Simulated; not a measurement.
Li₂O₂, a polymorph other than the known peroxide structure (P6₃/mmc, No. 194; start mp-558312): properties by level of theory

All lithium here sits on one fourfold site (4f). The known Li₂O₂ crystal has the same space group, but its lithium sits on two different twofold sites, so its lattice constants are not those below.

| level (code) | equilibrium lattice constant a (Å) | lattice parameter c (Å) |
|---|---|---|
| LDA | 3.218 | 7.607 |
| PBEsol | … | 7.775 |
| PBE-D3(BJ) | … | 7.782 |
| PBE-D4 | 3.286 | … |

Problem. Fill in the missing entries.

Solution. 
- PBEsol, equilibrium lattice constant a (Å): 3.278
- PBE-D3(BJ), equilibrium lattice constant a (Å): 3.259
- PBE-D4, lattice parameter c (Å): 7.852

Caveats: the relaxation could not lower the start's symmetry, so the cell can be a saddle point above a distorted one (LDA, PBEsol, PBE-D3(BJ), PBE-D4). The program's density-functional and Hartree–Fock values are scalar-relativistic unless marked +SOC, with PAW data made under PBE.

Computed values are for the static lattice.

A start named mp-… is a Materials Project structure, which can be a computed phase never made.
